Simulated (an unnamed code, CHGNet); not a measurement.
# SiC (model structure, started from the rhombohedral alpha GeTe type and relaxed to rocksalt, Fm-3m, No. 225, 2 atoms in the primitive cell): lattice constant a of the conventional cubic cell by level of theory

No measured value is used here.

```csv
level (code),value (Å)
CHGNet 0.3.0,4.050
PBEsol (unnamed code),4.034
r²SCAN (unnamed code),4.027
```

Cutoffs differ between the levels. The unnamed code's density-functional and Hartree–Fock values are scalar-relativistic unless marked +SOC, with PAW data made under PBE.

Machine-learned potentials (CHGNet 0.3.0) are trained on DFT data: a solid inside that data is no test of them.

A model structure was made by putting elements into a prototype or built by hand; it is no filed structure, need not be a known phase, and can be a saddle point held by its symmetry.

The unnamed code is an electronic-structure program.
